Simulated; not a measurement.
## A computed series for BeO: response to strain

The reference is BeO in the wurtzite structure (space group P6_3mc, No. 186; a = 2.712 Å, c = 4.405 Å). Axes: x lies along a and z along c of the hexagonal cell.

Strains are applied to the cell and any free atomic positions relax; under biaxial strain the out-of-plane vector relaxes too.

Computed with PBE, no spin-orbit coupling.

| variant | gap character | band gap | shortest interatomic distance |
|---|---|---|---|
| base | direct at Γ | 7.45 eV | 3.129 bohr |
| biaxial strain −0.37 %, plane normal [001], relaxed out of plane | direct at Γ | 7.53 eV | 3.120 bohr |
| biaxial strain +2.09 %, plane normal [001], relaxed out of plane | direct at Γ | 7.03 eV | 3.140 bohr |
| biaxial strain +2.72 %, plane normal [001], relaxed out of plane | direct at Γ | 6.90 eV | 3.137 bohr |
| isotropic strain −5.68 % | indirect, Γ → K | 9.32 eV | 2.952 bohr |
| isotropic strain −2.21 % | direct at Γ | 8.16 eV | 3.060 bohr |
| uniaxial strain ε_xx = +2.05 % | direct at Γ | 7.21 eV | 3.140 bohr |
| uniaxial strain ε_xx = +2.69 % | direct at Γ | ? | ? |
| uniaxial strain ε_yy = −5.69 % | direct at Γ | 7.74 eV | 3.032 bohr |

Task: What belongs in the blanks?

Result: 
- uniaxial strain ε_xx = +2.69 %, band gap: 7.14 eV
- uniaxial strain ε_xx = +2.69 %, shortest interatomic distance: 3.143 bohr

Whether these cells are dynamically stable was not tested. k-point labels follow each cell's own Brillouin zone.
